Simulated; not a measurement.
# Cs: response to strain

Take Cs in the bcc (W type) structure (space group Im-3m, No. 229; a = 6.007 Å; relaxed with 0.1 eV smearing) as the base.

Strains are applied to the cell and any free atomic positions relax.

All numbers come from PBEsol (PAW, no SOC).

Notes on the quantities. energy relative to the base: free energy F.

| variant | volume per atom | energy relative to the base | pressure |
|---|---|---|---|
| base | 108.39 Å³ | 0 meV/atom | 0.0 GPa |
| isotropic strain −2.50 % | 100.46 Å³ | +4.2 meV/atom | ? |
| isotropic strain −2.00 % | 102.01 Å³ | +2.7 meV/atom | 0.1 GPa |
| isotropic strain −1.50 % | 103.58 Å³ | +1.5 meV/atom | 0.1 GPa |
| isotropic strain −1.00 % | 105.17 Å³ | ? | 0.1 GPa |
| isotropic strain −0.50 % | 106.77 Å³ | +0.2 meV/atom | 0.0 GPa |
| isotropic strain +0.50 % | 110.02 Å³ | +0.1 meV/atom | 0.0 GPa |
| isotropic strain +1.00 % | 111.67 Å³ | ? | -0.1 GPa |
| isotropic strain +1.50 % | 113.34 Å³ | +1.3 meV/atom | -0.1 GPa |
| isotropic strain +2.50 % | 116.72 Å³ | +3.6 meV/atom | -0.1 GPa |

Q: Fill in the withheld entries from the trend.

A: 
- isotropic strain −2.50 %, pressure: 0.2 GPa
- isotropic strain −1.00 %, energy relative to the base: +0.7 meV/atom
- isotropic strain +1.00 %, energy relative to the base: +0.6 meV/atom

No phonon test of stability was made. All final runs are without spin polarisation.
